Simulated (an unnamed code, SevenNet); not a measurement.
For MoS₂ (R3m, No. 160, 3 atoms in the cell; start mp-1434; the layered 3R polytype; the common 2H polytype has another space group), the machine-learned potential SevenNet-0 (trained on PBE and PBE+U data) gives:

* **lattice constant a**: 3.190 Å
* **lattice parameter c**: 21.398 Å

Q: What does r²SCAN+rVV10 (unnamed code, PAW) give for the same quantities?

A: 
- lattice constant a: 3.175 Å (decreases by 0.5 %)
- lattice parameter c: 18.588 Å (falls by 13 %)

Changes are worked out from the printed values.

Unless a cell is named, each level is at its own relaxed cell (SevenNet-0 20.95, r²SCAN+rVV10 18.03 Å³/atom).

The crystal itself was run without spin with r²SCAN+rVV10; a magnetic state was not tried in these runs.

Caveats: the stacking is the same at both levels, but the layers sit further apart with SevenNet-0, whose PBE training data lack the dispersion forces that rVV10 adds; the relaxation could not lower the start's symmetry, so the cell can be a saddle point above a distorted one (SevenNet-0). The unnamed code's density-functional and Hartree–Fock values are scalar-relativistic unless marked +SOC, with PAW data made under PBE.

A start named mp-… is a Materials Project structure, which need not be a measured phase.
